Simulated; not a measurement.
The parent structure is AlAs in the zinc blende structure (space group F-43m, No. 216; a = 5.6747 Å). Axes: x, y, z lie along the cube axes.

It is then changed as follows: a pure shear with ε_yz = ε_zy = -0.0072, atoms relaxed at fixed cell.

Levels (PAW): PBEsol (420 eV, scalar-relativistic without spin-orbit coupling); r2SCAN (500 eV, spin-orbit coupling left out).

The geometry is relaxed with PBEsol.

- PBEsol width of the top valence band: 2.89 eV
- PBEsol smallest direct gap: 1.84 eV
- PBEsol gap character: indirect, Γ → X
- PBEsol pressure: 0.00 GPa

Problem. Predict the width of the top valence band, smallest direct gap, gap character and pressure from r2SCAN.

Solution. The width of the top valence band goes up by 0.03 eV to 2.92 eV; the smallest direct gap increases by 0.736 eV to 2.57 eV; the gap character is still indirect, Γ → X; the pressure goes from zero to 0.13 GPa.

Single points use the geometry relaxed with PBEsol. Their cutoffs differ, which shifts pressures a little. The cells carry an imposed strain or load. Stability against distortions was not tested. k-point labels follow each cell's own Brillouin zone.
